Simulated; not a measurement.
An unnamed-code run: InSe with a change (Se → O); PBE-D3(BJ), PAW, 420 eV (unnamed code; spin-orbit coupling left out), earlier PAW set.

Input:

Unnamed-code input:
```yaml
crystal:
  lattice:
    - [3.7261290822, 0, 0]
    - [-1.8630645411, 3.2269224429, 0]
    - [0, 0, 11.1701688472]
  atoms:
    - { symbol: In, position: [0.3333333333, 0.6666666667, 0.6244678903] }
    - { symbol: In, position: [0.6666666667, 0.3333333333, 0.1244678903] }
    - { symbol: In, position: [0.6666666667, 0.3333333333, 0.3755321097] }
    - { symbol: In, position: [0.3333333333, 0.6666666667, 0.8755321097] }
    - { symbol: O, position: [0.3333333333, 0.6666666667, 0.0773032233] }
    - { symbol: O, position: [0.6666666667, 0.3333333333, 0.5773032233] }
    - { symbol: O, position: [0.6666666667, 0.3333333333, 0.9226967767] }
    - { symbol: O, position: [0.3333333333, 0.6666666667, 0.4226967767] }
basis: { ecutwfc: 420, ecutrho_ratio: 4, xc_grid: 2, fft_grid_basis: typed }
kpoints: { mp_grid: { grid: [14, 14, 5] } }
hamiltonian:
  xc: pbe
  dispersion: d3bj
  pseudopotentials: { paw: { folder: ./paw }, kind: paw }
scf: { occupations: { method: fermi_dirac, width: 0.05 }, convergence: { dr2_threshold: 0.0000000008 } }
output: { forces: true, stress: true }
checkpoint: { write: state.ck, write_every: 1000 }
```

Output:

```
Pseudopotentials: kind: paw
Pseudopotential: In, paw, valence charge 13
Pseudopotential: O, paw, valence charge 6
Functional definition: PBE
Crystal: 8 atoms, lattice volume = 134.309 Å³
Basis set: ecut = 420 eV, 2605 PW (Γ), exchange–correlation on 50×50×150 points (8 copies of the dense FFT grid, shifted against one another)
Bands: 46, of which v1, the nominal top of the filled ones, is band 38 counted from 1 (37 counted from 0)
Symmetry: 24 space group operations
Space group: P63/mmc (ITA 194), of the structure as read, at distance tolerance 5.1e-5 Å
k-points: 72 of 980
Initial density: superposition of atomic densities (chi_scale 0.1, normalization cell, long waves kept (reshape's long-wave potential 0.28 eV rms))
Initial wavefunctions: pseudopotential atomic-orbital guess
Eigensolver: davidson
Functional: x = pbe(κ = 0.804, μ = 0.2195149727645171), c = pbe(β = 0.06672455060314922)
SCF iter   1: F=—  HF=-24664.631900 eV  |F-HF|=—  |Δ(HF+E_count)|=         —  Δρ=5.88e-2  dr2=5.96e0  ethr=3.10e-3  ⟨swp⟩=6.9  Hψ=12806  notcnv=0
all-band conjugate gradients solve this SCF's bands
preconditioner: auto → Resta (q_TF=auto, 2.481 Å⁻¹)
SCF iter   2: F=—  HF=-24663.363074 eV  |F-HF|=—  |Δ(HF+E_count)|=    1.27e0  Δρ=2.52e-2  dr2=1.32e0  ethr=3.10e-3  ⟨swp⟩=3.0  Hψ=6848  notcnv=0  defer=232
SCF iter   3: F=—  HF=-24663.020271 eV  |F-HF|=—  |Δ(HF+E_count)|=   3.43e-1  Δρ=5.90e-3  dr2=6.66e-2  ethr=1.74e-3  ⟨swp⟩=2.9  Hψ=6010  notcnv=0  defer=232
SCF iter   4: F=—  HF=-24663.018553 eV  |F-HF|=—  |Δ(HF+E_count)|=   1.72e-3  Δρ=1.76e-3  dr2=6.43e-3  ethr=8.76e-5  ⟨swp⟩=3.2  Hψ=6663  notcnv=0  defer=227
SCF iter   5: F=—  HF=-24663.021104 eV  |F-HF|=—  |Δ(HF+E_count)|=   2.55e-3  Δρ=5.12e-4  dr2=5.02e-4  ethr=8.47e-6  ⟨swp⟩=2.0  Hψ=4180  notcnv=0  defer=227
SCF iter   6: F=—  HF=-24663.021858 eV  |F-HF|=—  |Δ(HF+E_count)|=   7.54e-4  Δρ=1.08e-4  dr2=1.93e-5  ethr=6.61e-7  ⟨swp⟩=2.5  Hψ=5641  notcnv=0  defer=227
SCF iter   7: F=—  HF=-24663.021875 eV  |F-HF|=—  |Δ(HF+E_count)|=   1.74e-5  Δρ=2.21e-5  dr2=6.31e-7  ethr=2.54e-8  ⟨swp⟩=2.0  Hψ=5633  notcnv=0  defer=227
SCF iter   8: F=—  HF=-24663.021874 eV  |F-HF|=—  |Δ(HF+E_count)|=   1.58e-6  Δρ=7.00e-6  dr2=9.49e-8  ethr=8.30e-10  ⟨swp⟩=2.0  Hψ=5835  notcnv=0  defer=227
SCF iter   9: F=—  HF=-24663.021874 eV  |F-HF|=—  |Δ(HF+E_count)|=   5.24e-8  Δρ=2.37e-6  dr2=6.45e-9  ethr=1.25e-10  ⟨swp⟩=2.0  Hψ=5540  notcnv=0  defer=227
SCF iter  10: F=-24663.021874 eV  HF=-24663.021874 eV  |F-HF|=1.96e-10  |Δ(HF+E_count)|=   4.43e-9  Δρ=7.18e-7  dr2=7.35e-10  ethr=1.05e-12  ⟨swp⟩=4.9  Hψ=12077  notcnv=0
SCF 1 converged in 10 iterations: F = -24663.021874 eV  dr2 = 7.35e-10
SCF converged after 10 iterations
Free energy (F): -24663.021874 eV
Harris-Foulkes:  -24663.021874 eV  (|F-HF|=1.96e-10)
Internal energy: -24663.017757 eV  (E = F + TS)
E sigma→0 (E₀):  -24663.019815 eV
Entropy (-TS):   -0.004116 eV (-0.515 meV/atom)
Fermi energy:    8.912092 eV
--- Per-component energies (eV) ---
  E_band       = -120.218338
  E_kinetic    = 1548.501292
  E_local      = -5883.790394  (includes V_loc(G=0)·N_el)
  E_nonlocal   = 1522.209883
  E_hartree    = 2350.505172
  E_xc         = -854.624155
  E_vxc        = -719.018377  (∫ρ·V_xc dr)
  E_paw        = -17493.834945  (= ΣΔE_a)
  E_vpaw       = -1289.135880  (= ΣTr[D̂ρ^β])
  E_aug_tail   = 0.003547  (compensation charges beyond the density's cutoff)
  E_ewald      = -5850.259177
  E_disp       = -1.728978  (pairwise vdW)
  E_smearing   = -0.004116  (= −TS)
  E_closure    = 0.000000  (closes the sum)
  Σ components = -24663.021874   (vs F -24663.021874, Δ=0.00e0)
  [band-id]    e_kinetic+e_local+e_nonlocal+2·e_hartree+e_vxc+e_vpaw+e_augmentation_tail = -120.219587   (vs E_band -120.218338, Δ=-1.25e-3)
--- Forces (eV/Å), atoms counted from 1 ---
  atom   1  In    -0.00000000     0.00000000    -0.00083823
  atom   2  In     0.00000000    -0.00000000    -0.00083823
  atom   3  In    -0.00000000    -0.00000000     0.00083823
  atom   4  In    -0.00000000     0.00000000     0.00083823
  atom   5  O      0.00000000    -0.00000000    -0.00089430
  atom   6  O      0.00000000     0.00000000    -0.00089430
  atom   7  O     -0.00000000     0.00000000     0.00089430
  atom   8  O     -0.00000000    -0.00000000     0.00089430
  max |Σ_I F_I| component: 2.31e-18 eV/Å
--- Stress (GPa, compression-positive) ---
        0.001912      -0.000000       0.000000
       -0.000000       0.001912       0.000000
        0.000000       0.000000      -0.001263
  P = ⅓ Tr σ = 0.0009 GPa (0.009 kbar)
  The stress holds the Pulay correction. Without it, at fixed plane waves, as pw.x and ABINIT print it: P = -0.2302 GPa
  The stress includes an estimate of the error left by incomplete SCF convergence (largest component 0.0002 GPa).
--- Band table ---
  band table: none
```

No phonon test of stability was made. All final runs are without spin polarisation. The cell was made from InSe by this change: Se → O; the result is a hypothetical phase, not in the database extracts checked. InO changed shape or symmetry markedly on relaxing and may have left the parent's structure type.
